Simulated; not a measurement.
**The (110) surface of fcc La in its 1x1 cell, outermost plane spacing 1.87 Å in the ideal cut**

All values below come from r2SCAN, at the PBE geometry (plane waves to 500 eV, PAW).

Set-up: 7 atoms, 11.2 Å thick at the start; mesh 10x7x1; 0.1 eV smearing; dipole correction on; single point; on the structure that PBE left under its start's symmetry; no spin, no spin-orbit, no U.

| Quantity | Result |
|---|---|
| surface energy (mean of both faces) | 0.83 J/m² |
| work function of the top face | 2.81 eV |
| cost | about 90 core-seconds (a rough figure) |
